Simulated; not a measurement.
Start of a relaxation of Be 10H (hcchchhhhc) (a stacking that need not occur in nature):

```xyz
10
Lattice="2.2324 0.0000 0.0000 -1.1162 1.9333 0.0000 0.0000 0.0000 18.2275" Properties=species:S:1:pos:R:3 pbc="T T T"
Be     0.0000     0.0000     0.0000
Be     0.0000     2.5778     1.8228
Be     0.0000     1.2889     3.6455
Be     0.0000     0.0000     5.4683
Be     0.0000     1.2889     7.2910
Be     0.0000     2.5778     9.1138
Be     0.0000     1.2889    10.9365
Be     0.0000     2.5778    12.7593
Be     0.0000     1.2889    14.5820
Be     0.0000     2.5778    16.4048
```

All values below come from PBE (plane waves to 420 eV, PAW). Spin–orbit coupling is left out. Its k-point mesh 21×21×2, Fermi–Dirac width 0.05 eV.

Held fixed: nothing of the cell; free forces relaxed under 0.01 eV/Å.

Task: What does it relax into, and how much energy is released?

Result: The energy falls by 0.043 eV, and the end has space group P-3m1, which the start had and the run cannot lower.

```xyz
10
Lattice="2.2546 0.0000 0.0000 -1.1273 1.9526 0.0000 0.0000 0.0000 17.9424" Properties=species:S:1:pos:R:3 pbc="T T T"
Be     0.0000     0.0000    -0.0168
Be     0.0000     2.6034     1.7760
Be     0.0000     1.3017     3.6067
Be     0.0000     0.0000     5.3995
Be     0.0000     1.3017     7.1942
Be     0.0000     2.6034     8.9965
Be     0.0000     1.3017    10.7722
Be     0.0000     2.6034    12.5529
Be     0.0000     1.3017    14.3286
Be     0.0000     2.6034    16.1309
```
